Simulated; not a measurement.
The parent structure is CdS in the zinc blende structure (space group F-43m, No. 216; a = 5.824 Å).

One thing is altered: full substitution S → Se; the structure is relaxed again.

Levels (PAW): PBEsol (420 eV, without spin-orbit coupling); r2SCAN (500 eV, without spin-orbit coupling).

The geometry is relaxed with PBEsol.

| Item | Result |
|---|---|
| PBEsol electron mass | 0.049 mₑ (at Γ) |
| PBEsol lowest conduction level above the VBM at special points | Γ 0.48 eV; L 2.29 eV; X 3.01 eV; U 3.61 eV |
| PBEsol pressure | -0.01 GPa |

With r2SCAN at the same geometry, the electron mass changes from 0.049 mₑ (at Γ) to 0.096 mₑ (at Γ); the lowest conduction level above the VBM at special points changes from Γ 0.48 eV; L 2.29 eV; X 3.01 eV; U 3.61 eV to Γ 1.10 eV; L 2.88 eV; X 3.47 eV; U 4.11 eV; the pressure goes up by 1.39 GPa to 1.38 GPa.

Single points use the geometry relaxed with PBEsol. Their cutoffs differ, which shifts pressures a little. The levels and masses belong to the bands next to the band gap. Masses are band curvatures over ±0.01 Å⁻¹ around the edge. No phonon test of stability was made.
